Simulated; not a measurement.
Base system: a 16-atom supercell of KF in the rock salt structure (space group Fm-3m, No. 225; a = 5.319 Å) at its relaxed geometry.

Level of theory: r2SCAN, PAW, 500 eV (no SOC), earlier PAW set.

One neutral defect a cell, atoms relaxed at fixed cell.

One change was made to it. Results:

```tsv
quantity	base	after
pressure	0.0 GPa	0.9 GPa
largest displacement of a host atom from its site in the perfect cell	–	0.07 Å
```

### Question
Which of these changes matches the shifts?
A. F interstitial (started 2.08 Å from the nearest host atom), symmetric start
B. H interstitial (started 2.08 Å from the nearest host atom)
C. Li interstitial (started 1.88 Å from the nearest host atom), symmetric start

### Answer
B, H interstitial (started 2.08 Å from the nearest host atom). For comparison, the pressure in the other runs: Li interstitial (started 1.88 Å from the nearest host atom), symmetric start gives 4.2 GPa; F interstitial (started 2.08 Å from the nearest host atom), symmetric start gives 2.3 GPa.

Other magnetic orders, which the real material may have, were not ruled out. In so small a cell the defect repeats every few ångströms: this is an ordered compound, not a dilute defect. The mesh was chosen for an insulator and is coarse for the gapless case. Defects with a symmetric start kept the site's symmetry and may sit on a saddle; the others started slightly shaken. Seeded moments were not kept for Li interstitial (started 1.88 Å from the nearest host atom).
